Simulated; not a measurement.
MgCO3 (R-3c, No. 167): properties by level of theory

Reference values: formation enthalpy -2.303 eV/atom (measured, 298 K, copied from a table, unchecked, not corrected to a static lattice, sources range from -2.304 to -2.271; as tabulated in Holland et al. (2018), doi:10.1093/petrology/egy048).

| level (code) | lattice constant a (Å) | lattice parameter c (Å) | enthalpy of formation (eV/atom) |
|---|---|---|---|
| LDA | 4.598 | ___ | -2.365 |
| PBE | ___ | 15.228 | ___ |
| PBE-D3(BJ) | ___ | 15.022 | ___ |

**Question.** Some entries are withheld; supply them.

**Answer.** 
- LDA, lattice parameter c (Å): 14.593
- PBE, lattice constant a (Å): 4.687
- PBE, enthalpy of formation (eV/atom): -2.031
- PBE-D3(BJ), lattice constant a (Å): 4.662
- PBE-D3(BJ), enthalpy of formation (eV/atom): -2.090

The program's density-functional and Hartree–Fock values are scalar-relativistic unless marked +SOC, with PAW data made under PBE.

Static lattice: no zero-point or thermal effects.
